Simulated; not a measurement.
Start of a relaxation of Sr(Ti,Sn)O3 alloy cell SnSr4Ti3O12 (perovskite start), prepared with a machine-learned potential:

```xyz
20
Lattice="3.9870 3.9852 0.0034 -3.9825 3.9807 0.0000 0.0034 0.0034 8.0191" Properties=species:S:1:pos:R:3 pbc="T T T"
Sr     0.0504    -0.0188    -0.0170
Sr     0.0087     0.0008     4.1060
Sr     0.0338     3.9520    -0.0095
Sr     0.0166     3.9897     4.0902
Ti     1.9732     1.9954     2.1124
Ti     2.0622     1.9800     6.0990
Sn    -1.9994     1.9973     1.9986
Ti    -1.9295     1.9705     6.0160
O      2.1703     2.1274    -0.0755
O      1.7608     1.8958     3.9671
O     -2.2482     1.9079    -0.0787
O     -1.7990     2.1220     4.0525
O     -1.7960     4.0486     1.8370
O     -2.0429     4.0166     6.0896
O      1.7406     3.9426     2.0923
O      1.9577     4.0117     5.8795
O      0.0373     1.7966     1.7380
O     -0.0463     2.0211     6.1870
O     -0.0682     6.2036     2.2066
O     -0.0525     5.9879     5.7854
```

Computed with PBE (plane waves to 420 eV, PAW). Spin–orbit coupling is left out; the runs are not spin-polarised. Its k-point mesh 4×4×3, Fermi–Dirac width 0.01 eV.

Held fixed: nothing of the cell; free forces relaxed under 0.03 eV/Å.

### Question
What does it relax into, and how much energy is released?

### Answer
The energy falls by 0.020 eV, and the end has space group P1.

```xyz
20
Lattice="3.9696 3.9769 0.0015 -3.9676 3.9748 0.0055 -0.0040 0.0070 8.0227" Properties=species:S:1:pos:R:3 pbc="T T T"
Sr     0.0348    -0.0409    -0.0283
Sr     0.0025     0.0085     4.0983
Sr     0.0440     3.9170    -0.0132
Sr    -0.0055     3.9764     4.0985
Ti     1.9684     1.9901     2.1162
Ti     2.0409     1.9405     6.1109
Sn    -1.9981     1.9975     2.0001
Ti    -1.9346     1.9351     6.0149
O      2.1025     2.1330    -0.0738
O      1.8106     1.8970     3.9692
O     -2.1843     1.9052    -0.0780
O     -1.8550     2.1383     4.0568
O     -1.7058     4.0486     1.8594
O     -2.0846     4.0277     6.1025
O      1.6498     3.9413     2.0948
O      2.0047     4.0237     5.8804
O      0.0341     1.7137     1.8045
O     -0.0471     2.0850     6.1352
O     -0.0734     6.2947     2.1385
O     -0.0501     5.9460     5.8442
```
